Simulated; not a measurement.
Consider HfS$_{2}$ in the CdI2 type structure (space group P-3m1, No. 164; layered, stacked along the Cartesian z axis).

```
CELL_PARAMETERS angstrom
      3.60570     0.00000     0.00000
     -1.80285     3.12262     0.00000
      0.00000     0.00000     5.76762
ATOMIC_POSITIONS crystal
  Hf 0.00000 0.00000 0.00000
  S  0.33333 0.66667 0.25252
  S  0.66667 0.33333 0.74748
```

Cartesian axes are those of the cell as printed.

All numbers come from Kohn–Sham DFT with the PBE-D3(BJ) functional, run with PAW and 420 eV plane waves, spin-orbit coupling left out.

Strains are applied to the cell and any free atomic positions relax.

One change was made to it. Results:

| quantity | base | after |
|---|---|---|
| energy relative to the base (free energy F) | 0 meV/atom | +3.7 meV/atom |
| band gap | 0.85 eV | 0.91 eV |
| pressure (mean of the normal stresses, compression positive) | 0.00 GPa | -1.13 GPa |

**Question.** Name the change that was made.
A. uniaxial strain ε_xx = +0.50 %
B. uniaxial strain ε_xx = +2.50 %
C. uniaxial strain ε_xx = −2.00 %
D. uniaxial strain ε_xx = +2.00 %
E. uniaxial strain ε_xx = −1.50 %

**Answer.** D, uniaxial strain ε_xx = +2.00 %. For comparison, the pressure in the other runs: uniaxial strain ε_xx = +2.50 % gives -1.39 GPa; uniaxial strain ε_xx = +0.50 % gives -0.29 GPa; uniaxial strain ε_xx = −2.00 % gives 1.26 GPa; uniaxial strain ε_xx = −1.50 % gives 0.93 GPa.

Spin-orbit coupling, missing from the scalar runs, can matter with Hf. Stability against distortions was not tested.
